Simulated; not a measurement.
Ionisation potential of faces of monoclinic ZrO2 in PBE and in HSE06, in the program (plane waves, PAW). Symmetric slabs relaxed with PBE from ideal cuts in 1x1 cells (the lowest computed cut and spin start of each face; real faces may reconstruct in larger cells); HSE06 values are single points on them, with the bulk at the same level. No spin-orbit coupling, no U. HSE06 ran on coarser k-meshes, which may carry part of its shift.

| face | PBE (eV) | HSE06 (eV) |
|---|---|---|
| (001) | 7.04 | 8.11 |
| (010) | 3.46 | 4.16 |
| (011) | 6.05 | 7.01 |
| (10-1) | 6.64 | 7.64 |
| (100) | 7.43 | 8.55 |
| (101) (2 O–Zr bonds broke) | 6.07 | 7.01 |
| (11-1) | 6.81 | ? |
| (110) | 5.93 | 6.89 |

Q: Fit a straight line y = a·x + b by least squares to the 7 complete rows (x: PBE (eV); y: HSE06 (eV)).

A: the means are x̄ = 6.0886 and ȳ = 7.0529; Σ(x − x̄)² = 9.9451 and Σ(x − x̄)(y − ȳ) = 10.970, so a = 1.103 and b = ȳ − a·x̄ = 0.337. The largest residual is 0.022.

Q: What does the line predict for the withheld row, (11-1), and what did the calculation give?

A: the line gives 7.85; the calculation gave 7.85, a miss of 0.00, of the size of the fitted rows' scatter and rounding.

The program is a code for electronic structure.
